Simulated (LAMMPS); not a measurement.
System: a free film of C (diamond structure), 20 Å thick, normal along [111] of the conventional cell, 2592 atoms, heated at 6.0e+12 K/s.

All values are model results, not measurements: classical MD, pair style tersoff, file SiCGe.tersoff (SiCGe.tersoff-Si(D)-C), run in LAMMPS.

Q: Estimate the energy above the crystal at 0 K for this model.

A: energy above the crystal at 0 K: 0.105 eV/atom.

Caution: no melting seen. Caution: in nature this polymorph isn't the stable one over the whole range of temperature at this pressure. Caution: the potential energy dips on heating as the film rearranges, so no melting point is read from it.
